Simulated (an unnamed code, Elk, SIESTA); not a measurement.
## InSe (C2/m, 4 atoms in the cell) computed with different codes at matched settings

Self-consistent single point.

```
CELL_PARAMETERS angstrom
      5.82639    -2.05465     0.00000
      5.82639     2.05465     0.00000
     -1.72323     0.00000     4.77135
ATOMIC_POSITIONS crystal
  In 0.11180 0.11180 0.95316
  In 0.88820 0.88820 0.04684
  Se 0.33907 0.33907 0.33104
  Se 0.66093 0.66093 0.66896
```

Shared settings, as the unnamed code writes them: kpoints.mp_grid.grid = 5 5 4; magnetization.spin_orbit = true; scf.occupations.method = fixed. Potentials and cutoffs stand in the table.

```
code                                                                                                                                                               model  pressure (GPa)  largest force (eV/Å)  gap on the mesh (eV)       cutoff
------  ----------------------------------------------------------------------------------------------------------------------------------------------------------------  --------------  --------------------  --------------------  -----------
Elk                           PBEsol, spin-orbit coupling in second variation, all-electron FP-LAPW, Elk's shipped species files, APW+lo basis with extra local orbitals               –                     –                 1.017   rgkmax 7.5
unnamed                                                                                                         PBEsol with spin-orbit coupling, PAW files made with PBE           -1.18                 0.057                 1.031      30.9 Ry
SIESTA  GGA PBEsol with spin-orbit coupling, numerical atomic orbitals DZP, PseudoDojo PBEsol fully relativistic norm-conserving potentials (rewritten from UPF to PSML)               –                 0.488                 1.145  grid 300 Ry
```

Size of the force on each atom (eV/Å): Sizes of forces hide their directions.

| code | In1 | In2 | Se3 | Se4 |
|---|---|---|---|---|
| unnamed code | 0.031 | 0.031 | 0.057 | 0.057 |
| SIESTA | 0.488 | 0.488 | 0.476 | 0.476 |

A dash marks a value that a program does not give, or that is left out as unsure.

Gaps are read on the mesh.

The spread over the programs that give each value: largest force within 0.431 eV/Å; gap on the mesh within 0.128 eV.

SIESTA uses small atom-centred bases, whose incompleteness enters pressures, forces and empty levels differently from a plane-wave cutoff. Elk treats all electrons, but the usual bases taken here (sphere radii, linearisation, local orbitals, empty states) were not tested for convergence, so the values are no reference for the others.

The starting cell comes from a database of computed structures (which also holds hypothetical and non-ambient phases and stackings), without a prior relaxation at this level.

Keys are those of the unnamed code.
